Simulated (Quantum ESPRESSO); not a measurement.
Input and output of a self-consistent single point for the (100) slab of Mo3Si (cut from a parent of space group no. 223; 16 atoms in the cell) (Quantum ESPRESSO)

Level of theory: PBE, GBRV 1.5 ultrasoft (PBE) pseudopotentials (plane waves; Quantum ESPRESSO).

The input file:

```fortran
&control
 calculation = 'scf',
 prefix = 'scf',
 outdir = './out',
 pseudo_dir = './',
 verbosity = 'high',
 tprnfor = .true.,
 tefield = .true.,
 dipfield = .true.,
/
&system
 ibrav = 8,
 celldm(1) = 9.14835314,
 celldm(2) = 1.0000000000,
 celldm(3) = 5.0727107476,
 nat = 16,
 ntyp = 2,
 ecutwfc = 40,
 ecutrho = 320,
 occupations = 'smearing',
 smearing = 'cold',
 degauss = 0.0099958,
 edir = 3,
 emaxpos = 0.970,
 eopreg = 0.05,
 eamp = 0.0,
/
&electrons
 conv_thr = 1.0d-9,
 mixing_beta = 0.3,
 mixing_mode = 'local-TF',
/
ATOMIC_SPECIES
Si    28.0850  si_pbe_v1.uspp.F.UPF
Mo    95.9500  mo_pbe_v1.uspp.F.UPF
ATOMIC_POSITIONS crystal
Si    0.50000000    0.50000000    0.37554700
Si    0.00000000    0.00000000    0.47510900
Si    0.50000000    0.50000000    0.57467200
Si    0.00000000    0.00000000    0.67423400
Mo    0.00000000    0.50000000    0.32576600
Mo    0.25000000    0.00000000    0.37554700
Mo    0.75000000    0.00000000    0.37554700
Mo    0.00000000    0.50000000    0.42532800
Mo    0.50000000    0.75000000    0.47510900
Mo    0.50000000    0.25000000    0.47510900
Mo    0.00000000    0.50000000    0.52489100
Mo    0.25000000    0.00000000    0.57467200
Mo    0.75000000    0.00000000    0.57467200
Mo    0.00000000    0.50000000    0.62445300
Mo    0.50000000    0.75000000    0.67423400
Mo    0.50000000    0.25000000    0.67423400
K_POINTS automatic
4 4 1  0 0 0
```

Output (repeated stretches shortened):

```
     Presently no symmetry can be used with electric field
     G-vector sticks info
     --------------------
     sticks:   dense  smooth     PW     G-vecs:    dense   smooth      PW
     Sum        2129    1069    305               375353   132671   20645

     bravais-lattice index     =            8
     lattice parameter (alat)  =       9.1484  a.u.
     unit-cell volume          =    3883.9073 (a.u.)^3
     number of atoms/cell      =           16
     number of atomic types    =            2
     number of electrons       =       184.00
     number of Kohn-Sham states=          110
     kinetic-energy cutoff     =      40.0000  Ry
     charge density cutoff     =     320.0000  Ry
     scf convergence threshold =      1.0E-09
     mixing beta               =       0.3000
     number of iterations used =            8  local-TF  mixing
     Exchange-correlation= SLA  PW   PBE  PBE
                           (   1   4   3   4   0   0   0)

     crystal axes: (cart. coord. in units of alat)
               a(1) = (   1.000000   0.000000   0.000000 )
               a(2) = (   0.000000   1.000000   0.000000 )
               a(3) = (   0.000000   0.000000   5.072711 )

     reciprocal axes: (cart. coord. in units 2 pi/alat)
               b(1) = (  1.000000  0.000000  0.000000 )
               b(2) = (  0.000000  1.000000  0.000000 )
               b(3) = (  0.000000  0.000000  0.197133 )

     ./si_pbe_v1.uspp.F.UPF
     Pseudo is Ultrasoft + core correction, Zval =  4.0
     Using radial grid of  899 points,  6 beta functions with:
     Q(r) pseudized with  8 coefficients,  rinner =    0.900   0.900   0.900
                                                       0.900   0.900

     ./mo_pbe_v1.uspp.F.UPF
     Pseudo is Ultrasoft + core correction, Zval = 14.0
     Using radial grid of  889 points,  6 beta functions with:
     Q(r) pseudized with  6 coefficients,  rinner =    1.000   1.000   1.000
   [... lines left out ...]
        k(    4) = (   0.2500000   0.0000000   0.0000000), wk =   0.2500000
        k(    5) = (   0.2500000   0.2500000   0.0000000), wk =   0.2500000
        k(    6) = (   0.2500000  -0.5000000   0.0000000), wk =   0.2500000
        k(    7) = (   0.2500000  -0.2500000   0.0000000), wk =   0.2500000
        k(    8) = (  -0.5000000   0.0000000   0.0000000), wk =   0.1250000
        k(    9) = (  -0.5000000   0.2500000   0.0000000), wk =   0.2500000
        k(   10) = (  -0.5000000  -0.5000000   0.0000000), wk =   0.1250000

     Dense  grid:   375353 G-vectors     FFT dimensions: (  54,  54, 270)

     Smooth grid:   132671 G-vectors     FFT dimensions: (  40,  40, 192)

     Initial potential from superposition of free atoms

     starting charge     183.9846, renormalised to     184.0000

     negative rho (up, down):  5.432E-03 0.000E+00

     Adding external electric field

     Computed dipole along edir(3) :
        Elec. dipole          0.4072 Ry au,          1.0350 Debye
        Ion. dipole           0.4072 Ry au,          1.0351 Debye
        Dipole                0.0010 Ry au,          0.0026 Debye
        Dipole field          0.0000 Ry au,

        Potential amp.       -0.0003 Ry
        Total length         44.0866 bohr
     Self-consistent Calculation

     iteration #  1     ecut=    40.00 Ry     beta= 0.30
     Davidson diagonalization with overlap

---- Real-time Memory Report at c_bands before calling an iterative solver
          1275 MiB given to the printing process from OS
           508 MiB allocation reported by mallinfo(arena+hblkhd)
------------------
     ethr =  1.00E-02,  avg # of iterations =  2.0

     negative rho (up, down):  1.505E-03 0.000E+00

     Adding external electric field

     Computed dipole along edir(3) :
        Elec. dipole          0.4072 Ry au,          1.0350 Debye
        Ion. dipole           0.4072 Ry au,          1.0351 Debye
        Dipole                0.0119 Ry au,          0.0302 Debye
        Dipole field          0.0000 Ry au,

        Potential amp.       -0.0034 Ry
        Total length         44.0866 bohr

     total energy              =   -1710.45100412 Ry
     estimated scf accuracy    <       7.80408944 Ry

     iteration #  2     ecut=    40.00 Ry     beta= 0.30
     Davidson diagonalization with overlap

   [... lines left out ...]
        Dipole field         -0.0006 Ry au,

        Potential amp.        0.0496 Ry
        Total length         44.0866 bohr

     total energy              =   -1710.18692577 Ry
     estimated scf accuracy    <          2.0E-09 Ry

     iteration # 33     ecut=    40.00 Ry     beta= 0.30
     Davidson diagonalization with overlap

---- Real-time Memory Report at c_bands before calling an iterative solver
          1729 MiB given to the printing process from OS
           593 MiB allocation reported by mallinfo(arena+hblkhd)
------------------
     ethr =  9.94E-13,  avg # of iterations =  2.4

     negative rho (up, down):  5.450E-03 0.000E+00

     Adding external electric field

     Computed dipole along edir(3) :
        Elec. dipole          0.4078 Ry au,          1.0365 Debye
        Ion. dipole           0.4072 Ry au,          1.0351 Debye
        Dipole               -0.1739 Ry au,         -0.4419 Debye
        Dipole field         -0.0006 Ry au,

        Potential amp.        0.0496 Ry
        Total length         44.0866 bohr
     End of self-consistent calculation

          k = 0.0000 0.0000 0.0000 ( 16505 PWs)   bands (ev):

   -55.7251 -55.6405 -55.5791 -55.4856 -55.4580 -55.4274 -55.3317 -55.2943
   -55.2631 -55.2284 -55.0781 -55.0450 -31.0596 -30.9726 -30.8013 -30.6895
   -30.5983 -30.0291 -29.9966 -29.9406 -29.8896 -29.8323 -29.6957 -29.6740
   -29.5173 -29.4682 -29.4550 -29.4367 -29.4130 -29.4029 -29.4004 -29.3441
   -29.3421 -29.3288 -29.3233 -29.3025 -29.2727 -29.2515 -29.1933 -29.1891
   -29.1826 -29.1293 -29.1275 -28.7437 -28.5186 -28.4478 -28.2776 -28.1914
    -4.6661  -3.8758  -3.3078  -2.8811  -0.0704   0.0518   0.3143   0.3298
     0.6797   0.7335   0.7584   0.8705   0.8797   1.0294   1.2283   1.3170
     1.5745   1.6981   1.8744   1.9260   1.9461   2.2122   2.5066   2.6345
     2.6361   2.7250   2.8672   2.9072   3.1311   3.3819   3.3917   3.5423
     3.6572   3.7669   4.0096   4.0929   4.3430   4.5448   4.8639   5.0020
     5.1179   5.3125   6.1265   6.4484   6.6598   6.6952   6.8176   6.8426
     6.8559   6.8707   6.9806   7.4459   7.4760   7.6127   7.7076   7.8388
     7.9047   8.0377   8.2992   8.2993   8.3436   8.3489

     occupation numbers
     1.0000   1.0000   1.0000   1.0000   1.0000   1.0000   1.0000   1.0000
     1.0000   1.0000   1.0000   1.0000   1.0000   1.0000   1.0000   1.0000
     1.0000   1.0000   1.0000   1.0000   1.0000   1.0000   1.0000   1.0000
     1.0000   1.0000   1.0000   1.0000   1.0000   1.0000   1.0000   1.0000
     1.0000   1.0000   1.0000   1.0000   1.0000   1.0000   1.0000   1.0000
     1.0000   1.0000   1.0000   1.0000   1.0000   1.0000   1.0000   1.0000
     1.0000   1.0000   1.0000   1.0000   1.0000   1.0000   1.0000   1.0000
     1.0000   1.0000   1.0000   1.0000   1.0000   1.0000   1.0000   1.0000
     1.0000   1.0000   1.0000   1.0000   1.0000   1.0000   1.0000   1.0000
     1.0000   1.0000   1.0000   1.0000   1.0000   1.0000   1.0000   1.0000
     1.0000   1.0000   1.0000   1.0000   1.0000   1.0000   1.0000   1.0000
     1.0001   1.0275   0.0000   0.0000   0.0000   0.0000   0.0000   0.0000
     0.0000   0.0000   0.0000   0.0000   0.0000   0.0000   0.0000   0.0000
   [... lines left out ...]
     the Fermi energy is     5.6080 ev
!    total energy              =   -1710.18692577 Ry
   [... lines left out ...]

     negative rho (up, down):  5.450E-03 0.000E+00

     Forces acting on atoms (cartesian axes, Ry/au):

     atom    1 type  1   force =     0.00000000    0.00000000   -0.03794696
     atom    2 type  1   force =    -0.00000000   -0.00000001   -0.00204009
     atom    3 type  1   force =     0.00000000    0.00000001    0.00886504
     atom    4 type  1   force =     0.00000000    0.00000001    0.00508258
     atom    5 type  2   force =    -0.00000001   -0.00000000    0.08670706
     atom    6 type  2   force =    -0.01555582   -0.00000001    0.00306569
     atom    7 type  2   force =     0.01555583   -0.00000002    0.00306570
     atom    8 type  2   force =    -0.00000003   -0.00000000   -0.06588654
     atom    9 type  2   force =     0.00000002   -0.00460625   -0.01090857
     atom   10 type  2   force =     0.00000001    0.00460622   -0.01090853
     atom   11 type  2   force =     0.00000001    0.00000001    0.03281035
     atom   12 type  2   force =    -0.00614479    0.00000003    0.00601903
     atom   13 type  2   force =     0.00614475    0.00000000    0.00601903
     atom   14 type  2   force =     0.00000001    0.00000001    0.08973153
     atom   15 type  2   force =    -0.00000000    0.00768508   -0.05683766
     atom   16 type  2   force =     0.00000001   -0.00768509   -0.05683765

     Total force =     0.173339     Total SCF correction =     0.000033

   JOB DONE.
```

The run converged in 33 iterations.

The starting cell has typed, rounded lattice constants, without a prior relaxation at this level. The slab is cut from that crystal, and its faces are unrelaxed. Its lattice was rescaled in the plane by a random factor within 2.5 % of one. Spin polarisation is off. Forces in this geometry exceed 1 eV/Å.

Cost on one core of a shared machine: roughly 20 min.
